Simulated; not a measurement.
```xyz
28
Lattice="4.0496 0.0000 0.0000 -2.0248 3.5070 0.0000 0.0000 0.0000 44.4651" Properties=species:S:1:pos:R:3 pbc="T T T"
Al     0.0000     2.3380    -0.0504
P      0.0000     2.3380     2.3485
Al     2.0248     1.1690     3.0807
P      2.0248     1.1690     5.4797
Al     0.0000     2.3380     6.2126
P      0.0000     2.3380     8.6115
Al     2.0248     1.1690     9.3447
P      2.0248     1.1690    11.7436
Al     0.0000     2.3380    12.4767
P      0.0000     2.3380    14.8756
Al     2.0248     1.1690    15.6087
P      2.0248     1.1690    18.0076
Al     0.0000     2.3380    18.7407
P      0.0000     2.3380    21.1396
Al     2.0248     1.1690    21.8728
P      2.0248     1.1690    24.2716
Al     0.0000     2.3380    25.0047
P      0.0000     2.3380    27.4035
Al     2.0248     1.1690    28.1368
P      2.0248     1.1690    30.5355
Al     0.0000     2.3380    31.2648
P      0.0000     2.3380    33.6650
Ga     2.0248     1.1690    34.4144
As     2.0248     1.1690    36.9137
Ga     0.0000     2.3380    37.7517
As     0.0000     2.3380    40.2488
Ga     2.0248     1.1690    41.0899
As     2.0248     1.1690    43.5854
```

The numbers are results of PBE (plane waves to 420 eV, PAW), not measurements. Spin–orbit coupling is left out; PBE gaps are too small against experiment. Its k-point mesh 9×9×1, Fermi–Dirac width 0.01 eV.

**Question.** This cell holds two materials in layers. Name them, and give its gap.

**Answer.** A (0001) superlattice of 11 layers of AlP and 3 of GaAs (both in the wurtzite type), in-plane lattice that of GaAs; the cell holds Al11P11Ga3As3 (AlP and GaAs held in this type, which need not be the stable form).
| Property | Result |
|---|---|
| strain of bulk AlP held on this lattice, in plane and along the normal | +4.16 %, then -1.87 % |
| PBE gap of the superlattice over the mesh and listed points off it | 0.76 eV |
